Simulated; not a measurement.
Start from Te (space group P3_121, No. 152; a = 4.5211 Å, c = 5.9549 Å; made of chains).

(Cell as relaxed with PBE.)

Levels (PAW, earlier PAW set): PBE (420 eV, no spin-orbit coupling); PBEsol (420 eV, no spin-orbit coupling).

Each level relaxes its own structure.

```json
[
 {"quantity": "volume per atom", "PBE": "35.14 Å³", "PBEsol": "32.04 Å³"},
 {"quantity": "lattice parameter a", "PBE": "4.521 Å", "PBEsol": "4.317 Å"},
 {"quantity": "lattice parameter c", "PBE": "5.955 Å", "PBEsol": "5.955 Å"},
 {"quantity": "band gap", "PBE": "0.23 eV", "PBEsol": "0.01 eV (nearly closed)"}
]
```

PBE's volume per atom lies 3.10 Å³ above PBEsol's (9.7 %); PBE's lattice parameter a lies 0.204 Å above PBEsol's (4.7 %); they disagree on the band gap; the two agree on the lattice parameter c. Neither level is exact; PBEsol is the comparison here, not a measurement.

With Te present, leaving out spin-orbit coupling can change the band edges. Whether these cells are dynamically stable was not tested. No dispersion term is included, though the crystal is made of layers, chains or molecules, so its spacings can come out too wide. A zero or small gap of Te can be the functional's error rather than a property of the material.
